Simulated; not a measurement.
Starting geometry of a relaxation of a model of amorphous Hf$_{18}$O$_{36}$Cu$_{2}$, as a machine-learned potential (CHGNet) left it. It is a model cell: composition and starting density were chosen by hand, and all elements were melted together.

```xyz
56
Lattice="8.9672 0.0000 0.0000 0.0000 8.9672 0.0000 0.0000 0.0000 8.9672" Properties=species:S:1:pos:R:3 pbc="T T T"
Hf     7.9570     1.8612     8.0333
Hf     6.0853     5.3286     5.2937
Hf     2.4566     0.1374     3.5927
Hf     1.7607     6.8362     1.0212
Hf     7.5345     5.5730     8.6308
Hf     1.5422     3.3585     1.3359
Hf     0.0210     7.6999     5.7912
Hf     4.8836     2.6177     6.9926
Hf     8.0893     8.6686     2.0635
Hf     0.1383     2.6052     4.7766
Hf     1.9966     1.0046     7.3721
Hf     4.8403     1.2817     1.6875
Hf     1.6182     4.6234     6.9574
Hf     6.1689     8.8159     4.7907
Hf     5.0764     6.7626     1.7467
Hf     4.2283     7.5328     7.7311
Hf     7.2303     3.5892     2.3606
Hf     2.7942     5.7440     4.1648
O      8.6259     6.9885     0.9232
O      5.2953     7.3962     5.9731
O      4.5429     8.5863     0.7241
O      1.8208     5.1686     2.4297
O      6.5189     1.4444     6.4840
O      3.9927     0.6239     7.1101
O      1.4411     4.2458     4.8964
O      8.8976     6.0904     7.0418
O      2.2087     8.0369     8.2795
O      1.2493     4.9039     8.9635
O      4.7234     3.6787     5.2668
O      6.3307     4.5070     7.1550
O      1.6888     1.2292     5.1873
O      8.2001     0.4125     4.2986
O      1.6580     7.4623     4.6762
O      7.4884     4.0507     4.3557
O      3.6582     6.0742     0.3302
O      3.0389     5.9055     6.3574
O      6.4148     1.8420     2.7717
O      1.1401     8.7128     2.1082
O      2.8249     2.9594     7.2230
O      0.0029     0.2547     7.0958
O      5.0443     2.5587     0.1340
O      7.9017     3.5670     0.3619
O      6.5799     5.3445     1.6641
O      4.8003     5.7990     3.7079
O      6.0297     6.8844     8.6318
O      6.2980     8.0736     2.7841
O      7.3691     0.7329     0.5911
O      3.1517     7.3163     2.6175
O      7.4239     6.9573     4.8743
O      1.0572     1.8925     8.9489
O      0.1842     2.8200     2.6909
O      2.9573     2.0066     2.3107
O      4.4184     0.4129     3.9158
O      0.0859     3.0551     6.7264
Cu     3.8400     3.0743     3.7084
Cu     4.2730     4.2702     0.3950
```

These are PBE, scalar-relativistic without spin-orbit coupling (plane waves to 420 eV, PAW) values and carry that method's errors. Sampling: the zone centre alone; Fermi-Dirac width 0.02 eV; no spin polarisation. The cell may change its volume, not its shape.

Cut-offs for bonds: Hf-Hf 3.34 Å, Hf-O 2.56 Å, Hf-Cu 3.12 Å, O-O 1.58 Å, O-Cu 2.38 Å, Cu-Cu 2.90 Å. Two cations that share two anions don't count as bonded, nor two that share one unless they lie closer than Hf-Hf 3.25 Å, Hf-Cu 3.04 Å, Cu-Cu 2.82 Å.

Q: What does the relaxation do?

A: The energy falls by 41 meV/atom in 21 steps, and the largest force component goes from 1.12 to 0.027 eV/Å. The run converged. The volume changes by -1.5 %, to 710.1 Å³ (the energy change holds a step of up to some meV/atom where a fresh plane-wave basis is taken at the new cell). Stress components of up to 3.1 GPa stay. Mean coordination at one set of cut-offs (metal atoms count anions alone where O, N, F or Cl are present): Hf 5.89 to 6.00, O 3.06 to 3.08, Cu 2.00 to 1.50.

Q: How do the atoms move (Å, apart from the cell's own change and a common shift)?

A: 
```tsv
atom	dx	dy	dz
Cu55	0.65	0.43	-0.45
O41	0.46	-0.25	-0.34
Cu56	0.13	-0.07	0.58
O37	0.25	-0.16	-0.25
O52	-0.10	-0.28	-0.20
O47	0.04	-0.26	-0.24
O39	0.02	0.05	0.29
Hf1	-0.25	0.06	0.02
O23	-0.05	-0.01	-0.22
O53	0.08	0.15	-0.10
Hf12	0.06	0.11	-0.15
O50	-0.16	-0.02	0.10
Hf8	-0.10	-0.06	-0.14
Hf11	-0.14	0.04	0.09
O29	-0.12	0.00	-0.10
O24	-0.13	-0.01	-0.07
Hf6	0.11	-0.06	0.06
O31	0.08	0.11	-0.03
O40	-0.07	0.08	-0.08
Hf9	-0.01	0.12	-0.01
O43	-0.12	-0.01	-0.05
O36	0.02	0.01	0.11
O46	0.08	-0.08	0.00
O38	-0.02	-0.10	0.06
O33	0.06	0.05	0.08
O30	-0.09	-0.06	-0.01
O27	-0.10	0.01	-0.01
Hf3	0.05	0.09	-0.02
O19	-0.04	-0.05	0.07
Hf15	-0.04	0.08	0.03
Hf13	-0.01	0.00	0.09
Hf18	-0.04	0.04	0.07
O28	-0.04	-0.02	0.08
O49	-0.02	0.01	0.09
O45	-0.04	0.00	-0.08
O20	-0.07	0.04	-0.02
O25	0.02	0.01	0.08
O21	-0.08	0.01	-0.01
O42	-0.08	0.03	0.02
Hf16	-0.08	-0.02	-0.02
O54	0.00	-0.03	0.07
Hf4	-0.04	-0.02	0.06
O22	0.01	-0.01	0.07
Hf5	-0.02	0.03	0.06
O48	0.01	0.01	0.06
O44	-0.02	0.03	0.05
O35	-0.01	-0.05	0.03
O51	0.02	0.02	0.05
Hf10	-0.01	-0.02	0.05
Hf7	0.02	0.00	0.05
O34	-0.04	-0.01	0.02
O32	0.03	0.02	0.02
Hf2	-0.01	0.00	0.04
O26	0.00	-0.02	0.03
Hf17	-0.03	0.02	0.01
Hf14	-0.01	0.02	-0.01
```
